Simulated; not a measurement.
# InS under a change: S → Ru

The reference is InS (space group Pnnm, No. 58; a = 4.8796 Å, b = 10.6871 Å, c = 4.0001 Å).

It is then changed as follows: Ru takes the place of S on all its sites; the structure is relaxed again.

Method: PBE (PAW, no SOC), earlier PAW set. Settings: 19×19×19 k-points, 0.05 eV Fermi–Dirac smearing, for the changed cell.

The density grows by 4.36 g/cm³ (4.68 g/cm³ → 9.04 g/cm³) and the space group becomes Immm (No. 71) (base: Pnnm (No. 58)). The shortest interatomic distance drops by 0.562 bohr to 4.247 bohr and the band gap becomes zero (base: 1.53 eV).

Whether these cells are dynamically stable was not tested. As relaxed here, InRu is a hypothetical phase, not in the database extracts checked. All final runs are without spin polarisation. InRu has a high density of states at the Fermi level and may be magnetic at this level.
